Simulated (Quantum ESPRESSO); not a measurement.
**Several settings converged on a (100) slab of MgSe (cut from a parent of space group no. 225; 4 atoms in the cell)**

```xyz
4
Lattice="3.8801 0.0000 0.0000 -3.8801 3.8801 0.0000 0.0000 0.0000 16.7436" Properties=species:S:1:pos:R:3 pbc="T T T"
Mg     0.0000     0.0000     9.7436
Mg    -1.9401     1.9401     7.0000
Se     0.0000     0.0000     7.0000
Se    -1.9401     1.9401     9.7436
```

Base method: PBE, GBRV 1.5 ultrasoft (PBE) pseudopotentials (plane waves; Quantum ESPRESSO).

Base settings: ecutwfc = 40 Ry; ecutrho = 200 Ry; occupations = smearing; smearing = fd; degauss = 0.00147 Ry; mixing_mode = local-TF; potentials = {Mg: mg_pbe_v1.4.uspp.F.UPF, Se: se_pbe_v1.uspp.F.UPF}; K_POINTS = automatic 4 4 1 0 0 0; conv_thr = 1e-09 Ry; mixing_beta = 0.4.

The count of work is k-points × plane waves × bands × iterations; it is no time. Core times come from one kind of shared machine, to one figure; runs under 30 s give none.

**The vacuum**

The mesh stays at the base's, so the ladder's end is converged at best in this setting alone.

Only quantities that move along the ladder and can be compared are tabulated.

```tsv
vacuum between outermost atoms (Å)	free energy less the last step's (meV/atom)	largest difference of a force vector from the last step's (eV/Å)	gap on the mesh (eV)	count of work / last	core time / last (rough)
3.0	-178.22	0.790	1.631	0.15	–
4.0	-71.30	0.315	1.785	0.17	0.3
5.0	-18.07	0.068	1.774	0.19	–
7.0	-0.57	0.007	1.940	0.22	0.3
10.0	0.03	0.002	2.051	0.27	0.4
14.0	0.00	0.001	2.065	0.45	0.6
20.0	0.00	0.001	2.065	0.61	0.9
30.0	0.00	0.000	2.065	1.0	1
```

Smallest vacuum between outermost atoms (Å) that holds the forces within 0.02 eV/Å of the last step, with all finer ones: 7.0, at 0.22 of the last step's count of work and about 0.3 of the last step's time; the step before is off by 0.068 eV/Å.

Smallest vacuum between outermost atoms (Å) that holds the gap on the mesh within 0.05 eV of the last step, with all finer ones: 10.0, at 0.27 of the last step's count of work and about 0.4 of the last step's time; the step before is off by 0.12 eV.

Smallest vacuum between outermost atoms (Å) that holds the free energy within 1 meV/atom of the last step, with all finer ones: 7.0, at 0.22 of the last step's count of work and about 0.3 of the last step's time; the step before is off by 18 meV/atom.

**The plane-wave cutoff**

Moved along: ecutrho.

The mesh stays at the base's, so the ladder's end is converged at best in this setting alone.

Only quantities that move along the ladder and can be compared are tabulated.

```csv
ecutwfc,free energy less the last step's (meV/atom),largest difference of a force vector from the last step's (eV/Å),gap on the mesh (eV),count of work / last,core time / last (rough)
20 Ry,3124.89,0.020,2.015,0.15,–
24 Ry,763.10,0.014,2.034,0.18,0.2
28 Ry,162.68,0.004,2.057,0.22,0.2
34 Ry,12.41,0.000,2.064,0.28,0.4
40 Ry,4.23,0.002,2.065,0.38,0.3
48 Ry,2.74,0.001,2.064,0.50,0.5
80 Ry,0.00,0.000,2.064,1.0,1
```

Coarsest ecutwfc that holds the forces within 0.005 eV/Å of the last step, with all finer ones: 28 Ry, at 0.22 of the last step's count of work and about 0.2 of the last step's time; the step before is off by 0.014 eV/Å.

Coarsest ecutwfc that holds the gap on the mesh within 0.02 eV of the last step, with all finer ones: 28 Ry, at 0.22 of the last step's count of work and about 0.2 of the last step's time; the step before is off by 0.030 eV.

Coarsest ecutwfc that holds the free energy within 5 meV/atom: not settled: the last two steps still differ by 2.7 meV/atom, over half the tolerance, so the ladder does not show it.

On the base run: the starting cell has typed, rounded lattice constants, without a prior relaxation at this level. The slab is cut from that crystal, and its faces are unrelaxed. Its lattice was rescaled by up to half a per cent. Spin polarisation is off, though cut faces can carry moments; a gap of a slab can lie between surface states.
